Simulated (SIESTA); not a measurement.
A user runs SIESTA on Te2Rh (P-3m1, 3 atoms in the cell) and asks whether the run is sound. The aim is a self-consistent single point with DFT, LDA PW92, numerical atomic orbitals DZP, PseudoDojo LDA standard norm-conserving potentials (rewritten from UPF to PSML).

Cell that was meant: a = 3.9300 Å, b = 3.9300 Å, c = 5.4420 Å, α = 90.00°, β = 90.00°, γ = 120.00°.

Part of the input:

```
PAO.EnergyShift              0.01 Ry
MeshCutoff                   300 Ry
%block kgrid.MonkhorstPack
    1   0   0  0.0
    0   1   0  0.0
    0   0   1  0.0
%endblock kgrid.MonkhorstPack
OccupationFunction           FD
ElectronicTemperature        0.1 eV
```

The program printed (abridged):

```
reinit: Reading from file input.fdf

reinit: System Name: Te2Rh
reinit: System Label: Te2Rh

   [... lines left out ...]
Gamma-point calculation with interaction between periodic images
Gamma-point calculation with interaction between periodic images
Some features might not work optimally:
Some features might not work optimally:
e.g. DM initialization from atomic data
e.g. DM initialization from atomic data
new_DM -- step:     1
Initializing Density Matrix...

Attempting to read DM from file... Failed...
DM filled with atomic data:

InitMesh: MESH = 36 x 36 x 60 = 77760
InitMesh: Mesh cutoff (required, used) =   300.000   309.215 Ry

stepf: Fermi-Dirac step function
        iscf     Eharris(eV)        E_KS(eV)     FreeEng(eV)     dDmax    Ef(eV) dHmax(eV)
   scf:    1    -8858.745057    -8867.753994    -8867.990748  1.169638 -0.621043  8.351012
   scf:    2    -8868.415927    -8869.153686    -8869.416119  0.403696 -0.984451  3.526511
   scf:    3    -8869.720487    -8869.562252    -8869.825305  0.247847 -1.092185  2.156344
   scf:    4    -8870.033392    -8869.843615    -8870.065151  0.220815 -1.578506  0.178064
   scf:    5    -8869.817656    -8869.833948    -8870.069139  0.045175 -1.576916  0.398917
   [... 2 lines left out ...]
   scf:    8    -8869.832161    -8869.834204    -8870.072497  0.006343 -1.564055  0.052426
   scf:    9    -8869.835406    -8869.834815    -8870.072574  0.002055 -1.564396  0.026948
   scf:   10    -8869.836089    -8869.835465    -8870.072602  0.002288 -1.564582  0.001552
   scf:   11    -8869.835496    -8869.835481    -8870.072603  0.000096 -1.564566  0.000427
SCF Convergence by DM+H criterion
max |DM_out - DM_in|         :     0.0000958473
max |H_out - H_in|      (eV) :     0.0004272670
SCF cycle converged after 11 iterations

Using DM_out to compute the final energy and forces

siesta: E_KS(eV) =            -8869.8355

siesta: E_KS - E_eggbox =     -8869.8355

siesta: Atomic forces (eV/Ang):
     1    0.000000   -0.000000    0.000000
     2   -0.000006    0.000004   -1.186282
     3    0.000006   -0.000004    1.186282
   Tot   -0.000000   -0.000000    0.000000
   Max    1.186282
   Res    0.559219    sqrt( Sum f_i^2 / 3N )
   Max    1.186282    constrained

Stress tensor Voigt[x,y,z,yz,xz,xy] (kbar):     -282.65     -282.65     -206.95        0.00       -0.00        0.00
(Free)E + p*V (eV/cell)    -8858.3776
   [... lines left out ...]
siesta: FreeEng =     -8870.072603
   [... lines left out ...]
siesta:     0.000000   -0.176418    0.000000
siesta:    -0.000001    0.000000   -0.129166

siesta: Cell volume =         72.790431 Ang**3

siesta: Pressure (static):
siesta:                Solid            Molecule  Units
siesta:           0.00174989          0.00158890  Ry/Bohr**3
siesta:           0.16066742          0.14588575  eV/Ang**3
siesta:         257.41758263        233.73474538  kBar
```

### Question
Can these results be used? Check the input.

### Answer
The run is not sound. The fault is a single k-point for a small metallic cell. One k-point cannot sample the Fermi surface of a small cell. To fix it, use a converged k-point mesh. The run converged in 11 iterations without an error; against the sound input the free energy goes up by 3.60 eV/atom, the pressure goes from -3.17 to 25.74 GPa and the largest force goes from 0.172 to 1.186 eV/Å.

The sound input it was made from differs as follows (other fixes are possible):
```diff
-    1   0   0  0.0
-    0   1   0  0.0
-    0   0   1  0.0
+   10   0   0  0.0
+    0  10   0  0.0
+    0   0   6  0.0
```

With that input, the run converged in 10 iterations: free energy E − TS -8880.8854 eV; Fermi level (on the code's own zero) -3.84 eV; pressure -3.17 GPa; largest force (vector length) 0.172 eV/Å (DFT, LDA PW92, numerical atomic orbitals DZP, PseudoDojo LDA standard norm-conserving potentials (rewritten from UPF to PSML)).

On the sound input: the starting cell comes from a database of published, mostly measured structures (it also holds non-ambient and calculated ones), without a prior relaxation at this level. Spin polarisation is off; with an odd number of electrons in the cell that forces a metal, and a magnetic state may lie lower. Values carry the incompleteness of an atom-centred basis. With a pressure of about -3 GPa the cell is away from its equilibrium volume at this level.
